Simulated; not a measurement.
Consider the following.

```yaml
crystal:
  lattice:
    - [3.95667, 0.00000, 0.00000]
    - [1.97834, 3.42658, 0.00000]
    - [1.97834, -1.14219, 3.17635]
  atoms:
    - { symbol: Ca, position: [0.00000, 0.00000, 0.00000] }
```

No spin polarisation.

The values are results of PBE, no spin-orbit coupling, not measurements. Settings: 21×21×21 k-points, 0.1 eV Fermi–Dirac smearing.

Question: Predict the band gap, in-plane stress and space group.

Answer: The band gap is zero and the mean in-plane stress (compression positive) comes out as -0.5 GPa. The space group is R-3m (No. 166).

The cells carry an imposed strain or load. Stability against distortions was not tested. The cell was made from Ca in the fcc (Cu type) structure (space group Fm-3m, No. 225) by this change: biaxial strain +1.25 %, plane normal [111], relaxed out of plane.
